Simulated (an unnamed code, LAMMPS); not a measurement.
## Crystalline C, 1000 atoms, one frame of classical dynamics at 1200 K, cell scaled from the potential's lattice parameter to the PBE one and held

Cell 17.86 × 17.86 × 17.86 Å, C1000, 1000 atoms. Prepared with LAMMPS with Erhart-Albe potential (SiC_Erhart-Albe.tersoff): 30 ps at 1200 K at fixed volume, last frame. 

Method: PBE, support functions at accuracy medium on the grid of 420 eV (PAW; the unnamed code).

Basis: localised support functions (accuracy medium) on a full density matrix. k-points: zone centre alone; occupations: Fermi-Dirac, 0.10 eV; spin polarisation not allowed. Spin-orbit coupling is left out.

```yaml
coordination (neighbours within 1.793 Å): 100.0 % 4-fold
C-C bonds, mean ± spread: 1.549 ± 0.052 Å
bond angles, mean ± spread: 109.4° ± 3.4°
pressure (static part): 3.56 GPa
cost_of_the_final_run: around 2.2 core-hours (rough), 19 SCF iterations, 17 GiB
```
